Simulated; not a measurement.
**AlN, alloy series**

The parent structure is AlN in the zinc blende structure (space group F-43m, No. 216).

```xyz
2
Lattice="0.0000 2.2016 2.2016 2.2016 0.0000 2.2016 2.2016 2.2016 0.0000" Properties=species:S:1:pos:R:3 pbc="T T T"
N      3.3024     3.3024     3.3024
Al     0.0000     0.0000     0.0000
```

The other end (x = 1) is GaN in the zinc blende structure (space group F-43m, No. 216): 11.76 Å³/atom, gap 1.54 eV; this end may not be an ambient phase.

Ga replaces a fraction x of Al; each row is one arrangement (x, atoms in the cell, starting space group or random), fully relaxed.

Calculations: PBE (plane waves to 420 eV, PAW, without spin-orbit coupling).

Notes on the quantities. deviation of the volume from the linear: Vegard-type) interpolation.

```csv
change,electron mass,band gap,density,deviation of the volume from the linear,mixing energy
base,"0.53 mₑ along k, 0.33 mₑ across (at X)",3.31 eV,3.19 g/cm³,–,–
"x(Ga) = 0.25, 8 atoms, Amm2","0.26 mₑ along a, 0.24 mₑ along b, 0.36 mₑ along c (at Γ)",3.14 eV,3.92 g/cm³,-0.1 %,+3 meV/atom
"x(Ga) = 0.25, 8 atoms, Pmm2","0.28 mₑ along a, 0.24 mₑ along b, 0.37 mₑ along c (at Γ)",3.15 eV,3.92 g/cm³,-0.1 %,+2 meV/atom
"x(Ga) = 0.25, 8 atoms, R3m","0.26 mₑ along c, 0.24 mₑ across (at Γ)",2.95 eV,3.92 g/cm³,0.0 %,+5 meV/atom
"x(Ga) = 0.333, 6 atoms, Imm2","0.24 mₑ along a, 0.25 mₑ along b, 0.25 mₑ along c (at Γ)",3.06 eV,4.16 g/cm³,-0.1 %,+1 meV/atom
"x(Ga) = 0.667, 6 atoms, I-4m2","0.21 mₑ along c, 0.19 mₑ across (at Γ)",2.24 eV,5.07 g/cm³,-0.1 %,+3 meV/atom
"x(Ga) = 0.667, 6 atoms, P3m1","0.20 mₑ along c, 0.19 mₑ across (at Γ)",2.14 eV,5.06 g/cm³,-0.1 %,+6 meV/atom
"x(Ga) = 0.75, 8 atoms, Cm",–,2.05 eV,5.28 g/cm³,-0.1 %,+2 meV/atom
"x(Ga) = 0.75, 8 atoms, R3m","0.19 mₑ along c, 0.18 mₑ across (at Γ)",1.96 eV,5.28 g/cm³,0.0 %,+5 meV/atom
"x(Ga) = 0.75, 8 atoms, Amm2","0.18 mₑ along a, 0.18 mₑ along b, 0.19 mₑ along c (at Γ)",2.03 eV,5.28 g/cm³,-0.1 %,+4 meV/atom
```

These are small ordered cells, not random alloys; other orderings at the same x differ. Masses are band curvatures over ±0.01 Å⁻¹ around the edge. Along k means along the line from Γ to the band edge. Whether these cells are dynamically stable was not tested. This is not the structure that AlN has at room temperature and ambient pressure. This is not the structure that GaN has at room temperature and ambient pressure.

The program is a quantum-chemistry and plane-wave code.
